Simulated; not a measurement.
O on the 1x1 (0001) surface of hcp Y, one in a 1x1 cell, energies for each (11.6 Å²). Energies are against ½ O2(g), without zero-point or thermal terms; each row is named by its start.

Calculation: PBE (plane waves to 420 eV, PAW).

Set-up: 5 atoms, 8.4 Å thick at the start under the adsorbate (thin: gaps and levels are the slab's own); mesh 10x10x1; 0.1 eV smearing; dipole correction on; 2 atoms held, the rest relaxed; each run with such symmetry as its start has; spin where the adsorbate may keep a moment, no spin-orbit, no U, no dispersion correction.

A negative adsorption energy means that the adsorbate is more stable on the surface than in its reference. Starts that drift may end in the same place. Heights count from the host atoms within 0.3 Å of the top one.

```json
[
 {"starting site": "top Y", "E_ads (eV)": "…", "height (Å)": "1.78", "nearest host atom (Å)": "Y 1.78", "bonded to": "Y", "Δ work function (eV)": "5.81", "lateral drift (Å)": "0.0", "moment (μB)": "0.1"},
 {"starting site": "hollow Y-Y-Y", "E_ads (eV)": "…", "height (Å)": "0.59", "nearest host atom (Å)": "Y 2.19", "bonded to": "3 Y", "Δ work function (eV)": "-0.40", "lateral drift (Å)": "0.0", "moment (μB)": "–"},
 {"starting site": "hollow Y-Y-Y over Y at depth 2.8 Å", "E_ads (eV)": "-6.13", "height (Å)": "0.54", "nearest host atom (Å)": "Y 2.18", "bonded to": "3 Y", "Δ work function (eV)": "-0.61", "lateral drift (Å)": "0.0", "moment (μB)": "–"},
 {"starting site": "bridge Y-Y (span 3.7 Å)", "E_ads (eV)": "-6.13", "height (Å)": "0.54", "nearest host atom (Å)": "Y 2.18", "bonded to": "3 Y", "Δ work function (eV)": "-0.62", "lateral drift (Å)": "1.1", "moment (μB)": "–"}
]
```

Question: Complete the blanks.

Answer: 
- top Y, E_ads (eV): -1.84
- hollow Y-Y-Y, E_ads (eV): -5.95
